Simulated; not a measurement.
Surface energy of the (311) surface of fcc Ag in its 1x1 cell, outermost plane spacing 1.25 Å in the ideal cut, worked from total energies, which count from the potentials' own zero.

All values below come from r2SCAN, at the PBE geometry (plane waves to 500 eV, PAW).

Model: 9-atom slab, 10.0 Å thick at the start (thin: gaps and levels are the slab's own), 13x8x1 mesh, Fermi-Dirac 0.1 eV, dipole correction, single point; on the structure that PBE left under its start's symmetry; no spin, no spin-orbit, no U.

```csv
quantity,value
"slab, Ag9",-68433.5636 eV
"bulk cell, Ag, on the slab's in-plane mesh",-7603.9397 eV
area of one face,14.269 Å²
```

**Question.** What surface energy follows, as the mean over the slab's two faces?

**Answer.** the slab holds N = 9 bulk cells, so E(slab) − N·E(bulk) = 1.893 eV. Divided by 2A = 28.54 Å² this is 66.3 meV/Å², and with 1 eV/Å² = 16.02 J/m², γ = 1.06 J/m².
